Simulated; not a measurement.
Co2C, response to strain

Consider Co$_{2}$C (space group Pnnm, No. 58; a = 4.3006 Å, b = 4.3139 Å, c = 2.8402 Å; non-magnetic). Axes: x, y, z lie along a, b, c of the conventional cell.

Strains are applied to the cell and any free atomic positions relax; under biaxial strain the out-of-plane vector relaxes too.

The values are results of PBEsol (PAW; 420 eV plane waves; no spin-orbit coupling), earlier PAW set, not measurements.

Notes on the quantities. pressure: mean of the normal stresses, compression positive.

```tsv
case	pressure	shortest interatomic distance
base	0.0 GPa	1.877 Å
biaxial strain −4.85 %, plane normal [001]	17.6 GPa	1.800 Å
biaxial strain +1.54 %, plane normal [001]	-4.3 GPa	1.875 Å
uniaxial strain ε_zz = +2.23 %	-6.2 GPa	1.880 Å
uniaxial strain ε_zz = +2.59 %	-7.1 GPa	1.880 Å
```

Without a gap, meshes like the base's 11×11×16 leave anisotropic stresses uncertain by several tenths of a GPa, and small strain energies with them. Stability against distortions was not tested. Seeded moments were not kept for the base. All final runs are without spin polarisation.
